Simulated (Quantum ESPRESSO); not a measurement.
Quantum ESPRESSO 7.5, DFT, PBE, plane waves, PseudoDojo 0.5 standard norm-conserving PBE (local tails restored to the Coulomb form): hBN sheet, 2x2, atoms displaced (B4N4), 8 atoms. Basis and mesh were picked for this test and aren't claimed converged.

| Item | Result |
|---|---|
| cell | 5.01, 5.01, 14.00 Å; 90, 90, 120° |
| distance to the nearest atom | 1.21 to 1.44 Å |
| task | scf |
| k mesh | 4×4×1 |
| ecutwfc | 84 Ry |
| ecutrho | 336 Ry |
| occupations | fixed |
| conv_thr | 8e-09 Ry |
| tprnfor | true |
| tstress | false |
| k-point pools (-nk) | 4 |
| diagonalization | david (default) |
| k-points computed | 10 |
| bands | 16 |
| electrons | 32 |
| G-vectors of the density | 213335 |
| FFT grid | 60×60×160 |

One run each.

All on 8 ranks. Base settings, kept where nothing else is said: mixing_mode = plain (default), mixing_beta = 0.7 (default), mixing_ndim = 8 (default). The settings tried:
- mixing_beta = 0.2
- mixing_mode = TF
- mixing_beta = 0.4
- mixing_beta = 0.1
- mixing_mode = TF, mixing_beta = 0.4
- mixing_mode = TF, mixing_beta = 0.2
- mixing_mode = local-TF
- mixing_ndim = 4
- mixing_mode = TF, mixing_beta = 0.1
- mixing_mode = local-TF, mixing_beta = 0.2
- the base settings
- mixing_mode = local-TF, mixing_beta = 0.4
- mixing_mode = TF, mixing_beta = 1
- mixing_ndim = 16
- mixing_mode = local-TF, mixing_beta = 0.1
- mixing_ndim = 2
- mixing_beta = 1

Name the extremes by SCF iterations: fewest, most, and any that don't converge.

Fewest SCF iterations, with those close behind: mixing_beta = 0.4 (14); mixing_beta = 1 (14); mixing_ndim = 16 (14); the base settings (15); mixing_ndim = 2 (15); mixing_ndim = 4 (15); mixing_mode = local-TF (17). Most among those that reach the base run's result: mixing_mode = TF, mixing_beta = 0.1 (73). All converged.

| setting | SCF iterations | end |
|---|---|---|
| mixing_beta = 0.4 | 14 | converged |
| mixing_beta = 1 | 14 | converged |
| mixing_ndim = 16 | 14 | converged |
| the base settings | 15 | converged |
| mixing_ndim = 2 | 15 | converged |
| mixing_ndim = 4 | 15 | converged |
| mixing_mode = local-TF | 17 | converged |
| mixing_beta = 0.2 | 21 | converged |
| mixing_mode = local-TF, mixing_beta = 0.4 | 22 | converged |
| mixing_mode = TF | 25 | converged |
| mixing_mode = TF, mixing_beta = 1 | 25 | converged |
| mixing_beta = 0.1 | 29 | converged |
| mixing_mode = local-TF, mixing_beta = 0.2 | 29 | converged |
| mixing_mode = TF, mixing_beta = 0.4 | 32 | converged |
| mixing_mode = local-TF, mixing_beta = 0.1 | 42 | converged |
| mixing_mode = TF, mixing_beta = 0.2 | 49 | converged |
| mixing_mode = TF, mixing_beta = 0.1 | 73 | converged |
